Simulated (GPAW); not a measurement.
## σxx against uniaxial strain in antifluorite Be2C (space group 225): C11 (GPAW, LDA)

```
CELL_PARAMETERS angstrom
      0.00000     2.14362     2.14362
      2.11147     0.00000     2.14362
      2.11147     2.14362     0.00000
ATOMIC_POSITIONS crystal
  Be 0.25000 0.25000 0.25000
  Be 0.75000 0.75000 0.75000
  C  0.00000 0.00000 0.00000
```

Method of the run: LDA (Perdew-Wang 92), GPAW PAW datasets LDA (gpaw-data 1.0.1) (plane waves; GPAW). Settings: mode = pw; ecut = 1040 eV; xc = LDA; kpts = 16 16 16; mesh shift (steps) = 0 0 0; occupations.name = fermi-dirac; occupations.width = 0.01 eV; nbands = -4; convergence.density = 1e-06 e/electron; convergence.energy = 1e-06 eV/electron; convergence.bands = -2; symmetry.symmorphic = false; symmetry.tolerance = 0.0005; maxiter = 120. The cell above is the first row's. The rows stretch one cube axis (x) by the strain ε and hold the other two. Stress is positive in tension. In all rows fractional positions and the k mesh are held.

| ε (%) | σxx (GPa) |
|---|---|
| -1.5 | ? |
| -1.0 | -5.98 |
| -0.5 | -2.89 |
| 0.0 | 0.13 |
| 0.5 | 3.09 |
| 1.0 | 6.00 |
| 1.5 | 8.86 |
| 2.0 | 11.66 |

Using a parabola, estimate the missing σxx at ε = -1.5 from the other rows, showing the fit.

Least squares gives σxx = 0.126 + 5.9898·ε - 0.1119·ε². Residuals (row less fit): -0.004, 0.007, 0.004, -0.003, -0.004, 0.001, 0.002; standard error 0.005 (degrees of freedom: 4). The slope at ε = 0, 5.9898 GPa per cent, gives C11 ≈ 100 × 5.9898 = 599 GPa, for the static lattice. At the withheld row, σxx = 0.126 + 5.9898 × (-1.5) - 0.1119 × (-1.5)² = -9.110 GPa. The calculation gives -9.12 GPa, 0.010 GPa below the prediction (under 0.05 % of the range of σxx in the table). The row lies outside the fitted rows, so this is an extrapolation. From the scatter of the fitted rows alone, a prediction at this place has a standard error of 0.010 GPa, so the miss is 1.0 times that.

Carrying the step between the two nearest rows on in a straight line would have given -9.07, off by 0.05; series whose last step already gives the withheld value aren't shown. The reference cell has the volume at which an earlier scan in this program and functional put its minimum by a fit. The runs keep the symmetry of the cell, so they don't test it for distortions. The unstrained cell stands at a pressure of -0.13 GPa, and the constants belong to that pressure. By symmetry this strain leaves no force on the atoms; the largest in the rows is 0.000 eV/Å. Cutoffs and mesh are single choices, not tested for convergence of this quantity. Series with a scatter that would blur these digits, or in which a gap closes, are not shown. Strain series were run only where this level's volume lies within 10 % of a first guess from the measured size.
